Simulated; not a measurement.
Start of a relaxation of (PbSe)7/(PbTe)7 rock salt (001) superlattice on PbTe:

```yaml
crystal:
  lattice:
    - [4.64529, 0.00000, 0.00000]
    - [0.00000, 4.64529, 0.00000]
    - [0.00000, 0.00000, 43.89563]
  atoms:
    - { symbol: Pb, position: [0.00000, 0.00000, 0.00000] }
    - { symbol: Se, position: [0.50000, 0.50000, 0.00000] }
    - { symbol: Pb, position: [0.50000, 0.50000, 0.06804] }
    - { symbol: Se, position: [0.00000, 0.00000, 0.06804] }
    - { symbol: Pb, position: [0.00000, 0.00000, 0.13607] }
    - { symbol: Se, position: [0.50000, 0.50000, 0.13607] }
    - { symbol: Pb, position: [0.50000, 0.50000, 0.20411] }
    - { symbol: Se, position: [0.00000, 0.00000, 0.20411] }
    - { symbol: Pb, position: [0.00000, 0.00000, 0.27214] }
    - { symbol: Se, position: [0.50000, 0.50000, 0.27214] }
    - { symbol: Pb, position: [0.50000, 0.50000, 0.34018] }
    - { symbol: Se, position: [0.00000, 0.00000, 0.34018] }
    - { symbol: Pb, position: [0.00000, 0.00000, 0.40821] }
    - { symbol: Se, position: [0.50000, 0.50000, 0.40821] }
    - { symbol: Pb, position: [0.50000, 0.50000, 0.47964] }
    - { symbol: Te, position: [0.00000, 0.00000, 0.47964] }
    - { symbol: Pb, position: [0.00000, 0.00000, 0.55446] }
    - { symbol: Te, position: [0.50000, 0.50000, 0.55446] }
    - { symbol: Pb, position: [0.50000, 0.50000, 0.62928] }
    - { symbol: Te, position: [0.00000, 0.00000, 0.62928] }
    - { symbol: Pb, position: [0.00000, 0.00000, 0.70411] }
    - { symbol: Te, position: [0.50000, 0.50000, 0.70411] }
    - { symbol: Pb, position: [0.50000, 0.50000, 0.77893] }
    - { symbol: Te, position: [0.00000, 0.00000, 0.77893] }
    - { symbol: Pb, position: [0.00000, 0.00000, 0.85375] }
    - { symbol: Te, position: [0.50000, 0.50000, 0.85375] }
    - { symbol: Pb, position: [0.50000, 0.50000, 0.92857] }
    - { symbol: Te, position: [0.00000, 0.00000, 0.92857] }
```

Level of theory: PBE (plane waves to 420 eV, PAW). Scalar-relativistic, without spin–orbit coupling. Its k-point mesh 7×7×1, Fermi–Dirac width 0.01 eV.

Held fixed: cell quantities a, b, angles; free forces relaxed under 0.02 eV/Å.

Q: What does it relax into, and how much energy is released?

A: The energy falls by 0.162 eV, and the end has space group P4/mmm, which the start had and the run cannot lower.

```yaml
crystal:
  lattice:
    - [4.64529, 0.00000, 0.00000]
    - [0.00000, 4.64529, 0.00000]
    - [0.00000, 0.00000, 44.50064]
  atoms:
    - { symbol: Pb, position: [0.00000, 0.00000, 0.99787] }
    - { symbol: Se, position: [0.50000, 0.50000, 0.99666] }
    - { symbol: Pb, position: [0.50000, 0.50000, 0.06573] }
    - { symbol: Se, position: [0.00000, 0.00000, 0.06621] }
    - { symbol: Pb, position: [0.00000, 0.00000, 0.13522] }
    - { symbol: Se, position: [0.50000, 0.50000, 0.13503] }
    - { symbol: Pb, position: [0.50000, 0.50000, 0.20411] }
    - { symbol: Se, position: [0.00000, 0.00000, 0.20411] }
    - { symbol: Pb, position: [0.00000, 0.00000, 0.27299] }
    - { symbol: Se, position: [0.50000, 0.50000, 0.27318] }
    - { symbol: Pb, position: [0.50000, 0.50000, 0.34248] }
    - { symbol: Se, position: [0.00000, 0.00000, 0.34200] }
    - { symbol: Pb, position: [0.00000, 0.00000, 0.41034] }
    - { symbol: Se, position: [0.50000, 0.50000, 0.41155] }
    - { symbol: Pb, position: [0.50000, 0.50000, 0.48150] }
    - { symbol: Te, position: [0.00000, 0.00000, 0.48344] }
    - { symbol: Pb, position: [0.00000, 0.00000, 0.55693] }
    - { symbol: Te, position: [0.50000, 0.50000, 0.55611] }
    - { symbol: Pb, position: [0.50000, 0.50000, 0.63009] }
    - { symbol: Te, position: [0.00000, 0.00000, 0.63044] }
    - { symbol: Pb, position: [0.00000, 0.00000, 0.70411] }
    - { symbol: Te, position: [0.50000, 0.50000, 0.70411] }
    - { symbol: Pb, position: [0.50000, 0.50000, 0.77812] }
    - { symbol: Te, position: [0.00000, 0.00000, 0.77777] }
    - { symbol: Pb, position: [0.00000, 0.00000, 0.85128] }
    - { symbol: Te, position: [0.50000, 0.50000, 0.85211] }
    - { symbol: Pb, position: [0.50000, 0.50000, 0.92671] }
    - { symbol: Te, position: [0.00000, 0.00000, 0.92477] }
```
